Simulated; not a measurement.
Formation energies of neutral defects against the elements (graphite for carbon, diatomic gases, S8), in metastable alpha Ga2O3 (eV), each at one geometry relaxed with PBE and evaluated with PBE, r2SCAN. Cell and caveats: 120-site cell; 2×2×2 Γ-centred k-points; charged states image-corrected; no spin–orbit coupling; neutral Si and Ge on the Ga site are donors whose extra electron sits in the host's conduction band, not on the defect, so their energies hold that band's edge and its filling in this small cell, which isn't corrected for; finite-size errors of tenths of an eV; flagged in the runs: for some of the defects a host whose relaxation on this sampling wasn't shown to rest, a strain field that reaches the edge of the cell.

```tsv
defect	PBE	r2SCAN
In on the Ga site	1.15	0.71
H on the O site	4.57	5.34
Cl on the O site	4.56	4.62
Al on the Ga site	-2.85	-2.81
Ge on the Ga site	1.80	2.41
Si on the Ga site	-0.71	-0.02
```

PBE less r2SCAN: over the 6 rows with both numbers (drawn at random from the settled rows of this host; unsettled states are left out), mean -0.29 eV, median -0.34 eV, mean size 0.43 eV, from -0.77 to 0.44 eV.
